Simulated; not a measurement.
A periodic model of amorphous Si24O49Ag2: The frame is taken from the quench, at a set temperature of 300 K (mean kinetic temperature of the stretch 320 K), run with the CHGNet potential and a short-range wall. O atoms were pushed apart under 1.9 Å during the dynamics, to hinder bonds among them. The volume is set by the preparation, not predicted. It is a model cell: composition and starting density were chosen by hand, and all elements were melted together. The stretch lasted under a few ps.

```
CELL_PARAMETERS angstrom
     10.43358     0.00000     0.00000
      0.00000    10.43358     0.00000
      0.00000     0.00000    10.43358
ATOMIC_POSITIONS crystal
  Si 0.66490 0.92381 0.82335
  Si 0.38904 0.46410 0.01950
  Si 0.04339 0.19137 0.05453
  Si 0.26938 0.06181 0.13952
  Si 0.44090 0.53405 0.55594
  Si 0.37833 0.50878 0.29245
  Si 0.70261 0.65496 0.66851
  Si 0.41009 0.90361 0.95427
  Si 0.40356 0.99458 0.39479
  Si 0.75384 0.89525 0.11707
  Si 0.13354 0.03068 0.49862
  Si 0.62643 0.21082 0.73855
  Si 0.23821 0.69271 0.91980
  Si 0.98448 0.12778 0.34644
  Si 0.67185 0.45563 0.90591
  Si 0.33765 0.30128 0.76532
  Si 0.93277 0.46685 0.02152
  Si 0.07443 0.58492 0.26842
  Si 0.22301 0.55372 0.64941
  Si 0.51576 0.76697 0.21117
  Si 0.84462 0.26566 0.55955
  Si 0.06828 0.15149 0.75401
  Si 0.94433 0.53573 0.53279
  Si 0.06452 0.83962 0.12257
  O  0.39567 0.40963 0.16962
  O  0.98658 0.59746 0.39548
  O  0.53639 0.49858 0.97727
  O  0.98141 0.51506 0.16870
  O  0.29465 0.58711 0.01296
  O  0.99699 0.54446 0.90156
  O  0.70456 0.02224 0.17577
  O  0.34430 0.02753 0.00498
  O  0.65805 0.30926 0.85385
  O  0.27198 0.96419 0.48142
  O  0.09883 0.03648 0.65526
  O  0.46368 0.87071 0.31637
  O  0.32304 0.63981 0.55964
  O  0.08113 0.50739 0.60148
  O  0.22159 0.52415 0.30456
  O  0.34531 0.43790 0.67190
  O  0.74297 0.88898 0.95144
  O  0.94450 0.22132 0.67927
  O  0.45238 0.80425 0.07320
  O  0.12300 0.17006 0.42167
  O  0.71138 0.55348 0.78885
  O  0.68423 0.06882 0.75846
  O  0.91328 0.86807 0.11905
  O  0.86196 0.41360 0.51509
  O  0.32638 0.81102 0.86705
  O  0.21338 0.62958 0.78197
  O  0.46822 0.22526 0.72597
  O  0.51414 0.93899 0.85625
  O  0.33931 0.36394 0.90777
  O  0.77616 0.47284 0.01773
  O  0.69470 0.26105 0.60994
  O  0.00984 0.97752 0.40088
  O  0.03809 0.12068 0.90636
  O  0.11582 0.77160 0.98870
  O  0.67602 0.76456 0.18607
  O  0.68004 0.80255 0.71648
  O  0.44835 0.45509 0.42005
  O  0.85957 0.19666 0.41669
  O  0.97851 0.14445 0.19012
  O  0.15855 0.95761 0.16607
  O  0.10792 0.73295 0.22803
  O  0.19998 0.23991 0.73591
  O  0.57324 0.60438 0.59089
  O  0.34593 0.08358 0.27788
  O  0.50203 0.06413 0.48269
  O  0.19436 0.19848 0.09931
  O  0.47005 0.63072 0.25740
  O  0.97513 0.32156 0.02570
  O  0.84039 0.63782 0.59605
  Ag 0.89378 0.72787 0.89186
  Ag 0.68080 0.01327 0.38135
```

Calculation: PBE, scalar-relativistic without spin-orbit coupling (plane waves to 420 eV, PAW). Sampling: the zone centre alone; Fermi-Dirac width 0.02 eV; no spin polarisation.

Problem. What static pressure (without the ions' kinetic part) does the frame have on this sampling and cutoff?

Solution. -0.57 GPa

Problem. What forces act on the atoms?

Solution. 
```json
[
 {"atom": "Si1", "Fx": "-1.56", "Fy": "0.56", "Fz": "-1.56"},
 {"atom": "Si2", "Fx": "1.32", "Fy": "-1.11", "Fz": "0.19"},
 {"atom": "Si3", "Fx": "1.14", "Fy": "-0.30", "Fz": "0.13"},
 {"atom": "Si4", "Fx": "0.18", "Fy": "1.95", "Fz": "1.35"},
 {"atom": "Si5", "Fx": "0.50", "Fy": "0.35", "Fz": "-1.06"},
 {"atom": "Si6", "Fx": "-0.95", "Fy": "-0.14", "Fz": "-2.36"},
 {"atom": "Si7", "Fx": "0.46", "Fy": "-0.77", "Fz": "1.14"},
 {"atom": "Si8", "Fx": "0.21", "Fy": "-3.29", "Fz": "1.95"},
 {"atom": "Si9", "Fx": "-0.39", "Fy": "0.08", "Fz": "-0.29"},
 {"atom": "Si10", "Fx": "0.36", "Fy": "-1.77", "Fz": "0.18"},
 {"atom": "Si11", "Fx": "-0.17", "Fy": "-0.47", "Fz": "-0.57"},
 {"atom": "Si12", "Fx": "-0.92", "Fy": "-0.16", "Fz": "-0.07"},
 {"atom": "Si13", "Fx": "-1.80", "Fy": "2.25", "Fz": "-0.47"},
 {"atom": "Si14", "Fx": "0.77", "Fy": "-0.60", "Fz": "-0.19"},
 {"atom": "Si15", "Fx": "-0.89", "Fy": "0.61", "Fz": "0.62"},
 {"atom": "Si16", "Fx": "1.06", "Fy": "-0.38", "Fz": "1.07"},
 {"atom": "Si17", "Fx": "1.24", "Fy": "2.48", "Fz": "-0.21"},
 {"atom": "Si18", "Fx": "1.08", "Fy": "1.11", "Fz": "0.22"},
 {"atom": "Si19", "Fx": "-1.48", "Fy": "1.45", "Fz": "1.19"},
 {"atom": "Si20", "Fx": "1.23", "Fy": "2.31", "Fz": "-0.47"},
 {"atom": "Si21", "Fx": "0.06", "Fy": "-0.35", "Fz": "0.55"},
 {"atom": "Si22", "Fx": "-0.69", "Fy": "0.89", "Fz": "-0.50"},
 {"atom": "Si23", "Fx": "0.25", "Fy": "2.96", "Fz": "-1.33"},
 {"atom": "Si24", "Fx": "1.37", "Fy": "-1.28", "Fz": "0.82"},
 {"atom": "O25", "Fx": "-0.22", "Fy": "0.46", "Fz": "-0.95"},
 {"atom": "O26", "Fx": "-0.17", "Fy": "-0.32", "Fz": "1.11"},
 {"atom": "O27", "Fx": "0.10", "Fy": "0.11", "Fz": "-0.68"},
 {"atom": "O28", "Fx": "-0.05", "Fy": "-0.39", "Fz": "-1.08"},
 {"atom": "O29", "Fx": "0.42", "Fy": "-0.56", "Fz": "0.95"},
 {"atom": "O30", "Fx": "-0.84", "Fy": "-0.50", "Fz": "1.15"},
 {"atom": "O31", "Fx": "0.07", "Fy": "0.71", "Fz": "-0.23"},
 {"atom": "O32", "Fx": "-0.85", "Fy": "1.96", "Fz": "1.53"},
 {"atom": "O33", "Fx": "0.50", "Fy": "0.29", "Fz": "0.56"},
 {"atom": "O34", "Fx": "-0.61", "Fy": "-0.57", "Fz": "0.15"},
 {"atom": "O35", "Fx": "0.20", "Fy": "-1.32", "Fz": "-0.79"},
 {"atom": "O36", "Fx": "0.04", "Fy": "-0.92", "Fz": "0.18"},
 {"atom": "O37", "Fx": "-0.35", "Fy": "-1.25", "Fz": "-0.18"},
 {"atom": "O38", "Fx": "2.01", "Fy": "0.07", "Fz": "1.01"},
 {"atom": "O39", "Fx": "-0.47", "Fy": "0.31", "Fz": "0.15"},
 {"atom": "O40", "Fx": "0.03", "Fy": "0.83", "Fz": "-1.58"},
 {"atom": "O41", "Fx": "0.47", "Fy": "-0.28", "Fz": "0.28"},
 {"atom": "O42", "Fx": "-0.62", "Fy": "0.58", "Fz": "-0.53"},
 {"atom": "O43", "Fx": "-0.10", "Fy": "0.90", "Fz": "-0.63"},
 {"atom": "O44", "Fx": "-0.67", "Fy": "1.22", "Fz": "0.05"},
 {"atom": "O45", "Fx": "-0.60", "Fy": "0.02", "Fz": "0.09"},
 {"atom": "O46", "Fx": "0.78", "Fy": "-1.49", "Fz": "0.68"},
 {"atom": "O47", "Fx": "-0.40", "Fy": "0.05", "Fz": "0.10"},
 {"atom": "O48", "Fx": "-0.58", "Fy": "-2.06", "Fz": "0.33"},
 {"atom": "O49", "Fx": "-1.21", "Fy": "-1.07", "Fz": "-0.04"},
 {"atom": "O50", "Fx": "-0.75", "Fy": "-1.20", "Fz": "-1.17"},
 {"atom": "O51", "Fx": "-0.73", "Fy": "0.01", "Fz": "0.09"},
 {"atom": "O52", "Fx": "2.77", "Fy": "0.78", "Fz": "-1.41"},
 {"atom": "O53", "Fx": "-0.12", "Fy": "-0.46", "Fz": "0.16"},
 {"atom": "O54", "Fx": "0.10", "Fy": "-0.30", "Fz": "0.34"},
 {"atom": "O55", "Fx": "1.06", "Fy": "0.21", "Fz": "-0.96"},
 {"atom": "O56", "Fx": "-0.11", "Fy": "0.07", "Fz": "0.92"},
 {"atom": "O57", "Fx": "0.13", "Fy": "-0.25", "Fz": "-0.09"},
 {"atom": "O58", "Fx": "0.32", "Fy": "0.07", "Fz": "-0.65"},
 {"atom": "O59", "Fx": "-0.19", "Fy": "1.18", "Fz": "-0.64"},
 {"atom": "O60", "Fx": "0.35", "Fy": "0.72", "Fz": "0.40"},
 {"atom": "O61", "Fx": "-0.16", "Fy": "-0.17", "Fz": "2.18"},
 {"atom": "O62", "Fx": "0.47", "Fy": "-0.60", "Fz": "0.46"},
 {"atom": "O63", "Fx": "-0.86", "Fy": "-0.43", "Fz": "0.87"},
 {"atom": "O64", "Fx": "-0.73", "Fy": "-0.57", "Fz": "-0.79"},
 {"atom": "O65", "Fx": "-0.42", "Fy": "-0.58", "Fz": "0.28"},
 {"atom": "O66", "Fx": "0.12", "Fy": "0.26", "Fz": "0.33"},
 {"atom": "O67", "Fx": "-0.16", "Fy": "-0.43", "Fz": "-0.06"},
 {"atom": "O68", "Fx": "-0.64", "Fy": "0.22", "Fz": "-2.73"},
 {"atom": "O69", "Fx": "1.07", "Fy": "0.12", "Fz": "0.62"},
 {"atom": "O70", "Fx": "0.27", "Fy": "-0.68", "Fz": "-0.30"},
 {"atom": "O71", "Fx": "-0.88", "Fy": "-1.30", "Fz": "0.49"},
 {"atom": "O72", "Fx": "-0.06", "Fy": "-0.55", "Fz": "-0.66"},
 {"atom": "O73", "Fx": "-0.05", "Fy": "0.63", "Fz": "0.09"},
 {"atom": "Ag74", "Fx": "0.19", "Fy": "-0.37", "Fz": "0.00"},
 {"atom": "Ag75", "Fx": "-0.22", "Fy": "0.48", "Fz": "0.27"}
]
```
(forces in eV/Å)
